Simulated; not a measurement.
## Response to strain in CsSnI3

Take CsSnI3 in the cubic perovskite structure (space group Pm-3m, No. 221; a = 6.131 Å) as the base. Axes: x, y, z lie along the cube axes.

Strains are applied to the cell and any free atomic positions relax; under biaxial strain the out-of-plane vector relaxes too.

Computed with DFT with PBEsol, PAW potentials and a 420 eV plane-wave cutoff, spin-orbit coupling left out.

```json
[
 {"biaxial strain, plane normal [111], relaxed out of plane (%)": "0", "out-of-plane strain (%)": "0.00"},
 {"biaxial strain, plane normal [111], relaxed out of plane (%)": "1", "out-of-plane strain (%)": "-1.25"},
 {"biaxial strain, plane normal [111], relaxed out of plane (%)": "1.5", "out-of-plane strain (%)": "?"},
 {"biaxial strain, plane normal [111], relaxed out of plane (%)": "2", "out-of-plane strain (%)": "-2.48"},
 {"biaxial strain, plane normal [111], relaxed out of plane (%)": "2.5", "out-of-plane strain (%)": "-3.04"}
]
```

### Question
Fit ε⊥ = −νε + γε² (strains in %) to the rows shown and predict the withheld row.

### Answer
Least squares on the printed values gives ν = 1.29 (the biaxial Poisson response) and γ = 0.027 (largest residual 0.01 %); this predicts -1.87 %, and the run gives -1.86 %, in agreement.

Stability against distortions was not tested. Many cubic perovskites are stable only at high temperature; tilts and polar distortions were not tested.
